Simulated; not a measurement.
Surface: beta-cristobalite SiO2(100) with geminal silanols, 2x2 cell, lowest Si atoms H-capped and held; cell 10.3 x 10.3 Å; in-plane lattice constant set by hand; about 5 Å thick over the host's atoms, 20 atoms held. Level of theory: PBE-D3(BJ) (plane waves to 420 eV, PAW). k mesh 1 x 1 x 1. The slab states were run without spin polarisation. No spin-orbit coupling. Results hold for this slab, coverage and mesh. No zero-point or entropy terms are included. Each state was relaxed from one prepared geometry.

End state of this step: H2O attacks the fragment of SnMe4 (twice exchanged) and alkane forms. Atoms near the product:

```
atom     x (Å)   y (Å)   z (Å)
------  ------  ------  ------
Si(0)    0.113   0.354   5.758
O(36)    1.470  -0.044   6.634
H(37)    1.314  -0.039   7.594
O(38)   -1.053   0.697   6.829
H(39)   -2.002   0.499   6.659
O(44)    4.003   0.812   6.609
H(45)    3.091   0.435   6.481
Sn(a0)   3.101   4.915   7.672
C(a9)    2.347   6.156   9.230
H(a10)   2.840   7.131   9.159
H(a11)   1.268   6.251   9.074
H(a12)   2.563   5.687  10.195
C(a13)   1.206   0.496   9.813
H(a14)   0.237   0.605   9.309
H(a15)   1.616  -0.510   9.643
H(a16)   1.055   0.620  10.891
O(c0)    3.336   3.053   8.242
H(c1)    1.906   1.261   9.454
H(c2)    3.640   2.425   7.549
```

Task: What energy does it take to move CH4 into the gas, one a cell, with the surface relaxed behind it, and what are its closest contacts before it leaves?

Result: 0.19 eV. Its closest contacts to the rest of the cell: H(a15)...H(37) 2.12 Å, H(a14)...H(37) 2.13 Å, C(a13)...H(37) 2.28 Å.

Here SnMe4 is tetramethyltin. The cristobalite slab is an idealised model of a hydroxylated silica surface, not a relaxed bulk phase.
